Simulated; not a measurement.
Data:

End structure of N on the 1x1 (111) surface of fcc Pt, one in a 2x1 cell, started at the site 'bridge Pt-Pt (span 2.8 Å)':

```xyz
9
Lattice="5.6144 0.0000 0.0000 -1.4036 2.4311 0.0000 0.0000 0.0000 26.0000" Properties=species:S:1:pos:R:3 pbc="T T T"
Pt     0.0000     1.6207     9.5649
Pt     2.8072     1.6207     9.5649
Pt     1.4036     0.8104    11.8668
Pt     4.2108     0.8104    11.8668
Pt    -0.0244    -0.0141    14.2137
Pt     2.7847    -0.0130    14.1261
Pt    -0.0858     1.5712    16.5980
Pt     2.7692     1.5988    16.4891
N      1.4273     0.8241    17.6424
```

Slab: 9 atoms, 6.9 Å thick at the start under the adsorbate (thin: gaps and levels are the slab's own); k 6x12x1, smearing 0.1 eV, dipole-corrected; 4 atoms held, the rest relaxed; symmetry of the start imposed; no spin, no spin-orbit, no U, no dispersion correction. At the end it is bonded to 3 Pt. In PBE it is, or lies within 0.03 eV of, the lowest of the starts that converged.

A negative adsorption energy means that the adsorbate is more stable on the surface than in its reference.

Q: Give the work function of the top face at the level PBE run with an electronic-structure code.

A: 6.14 eV

Q: Give the adsorption energy against ½ N2(g) at the level PBE.

A: 0.90 eV

Q: What change of the step from the bottom to the top vacuum level, against the clean slab does PBE give?

A: 0.44 eV

Q: Predict the change of the work function from PBE.

A: 0.46 eV
